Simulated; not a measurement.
This concerns the strain energy of HfO2, cell A over cell B. The value is E(A) − E(B), in meV per atom.

A: HfO2 (P2₁/c), 12 atoms in the cell, strained: lattice held at the given values, k-point mesh 6×6×6 on the run's own vectors.
```
CELL_PARAMETERS angstrom
      5.11201     0.00000     0.00000
      0.00000     5.16867     0.00000
     -0.87923     0.00000     5.22116
ATOMIC_POSITIONS crystal
  Hf 0.27693 0.45799 0.70800
  Hf 0.72307 0.54201 0.29200
  Hf 0.72307 0.95799 0.79200
  Hf 0.27693 0.04201 0.20800
  O  0.44607 0.74186 0.98020
  O  0.55393 0.25814 0.01980
  O  0.55393 0.24186 0.51980
  O  0.44607 0.75814 0.48020
  O  0.07190 0.33778 0.34013
  O  0.92810 0.66222 0.65987
  O  0.92810 0.83778 0.15987
  O  0.07190 0.16222 0.84013
```

B: HfO2 (P2₁/c), 12 atoms in the cell, k-point mesh 8×8×8 on the run's own vectors.
```
CELL_PARAMETERS angstrom
      5.16079     0.00000    -0.00470
      0.00000     5.21227     0.00000
     -0.89243     0.00000     5.27670
ATOMIC_POSITIONS crystal
  Hf 0.27575 0.45714 0.70842
  Hf 0.72425 0.54286 0.29158
  Hf 0.72425 0.95714 0.79158
  Hf 0.27575 0.04286 0.20842
  O  0.44914 0.74279 0.97673
  O  0.55086 0.25721 0.02327
  O  0.55086 0.24279 0.52327
  O  0.44914 0.75721 0.47673
  O  0.06716 0.32870 0.34841
  O  0.93284 0.67130 0.65159
  O  0.93284 0.82870 0.15159
  O  0.06716 0.17130 0.84841
```

All numbers come from an electronic-structure code, plane waves with PAW, the program's default PAW set, cutoff 420 eV, 500 eV for r2SCAN. The structures are at rest with PBE, within the held lattices; other levels are single points on them. HSE06 runs on coarser k-point meshes, mended by the PBE difference between the two meshes. Neutral cells; Fermi-Dirac smearing of at most 0.05 eV in the solids, energies taken to zero width. The lattices are those relaxed with PBE or held as stated, so at other levels the solids can be strained, which adds to the spread. A dispersion term (D3(BJ), or D4 for r2SCAN) was computed beside these levels and is taken off wherever the name lacks it. Static lattices, no vibrational contributions. The structures are the rest points that the relaxations reached, not proven lowest. The runs are scalar-relativistic, without spin-orbit coupling.

### Question
What value does PBE give?

### Answer
6 meV/atom for A less B, so HfO2 (P2₁/c) (B) lies lower.

### Question
How does the value move with the functional?

### Answer
```json
[
 {"Level": "r2SCAN", "value (meV/atom)": "-4", "less PBE": "-10"},
 {"Level": "HSE06", "value (meV/atom)": "-4", "less PBE": "-10"}
]
```

The levels span 10 meV/atom, from r2SCAN (-4) to PBE (6). They disagree on the sign.
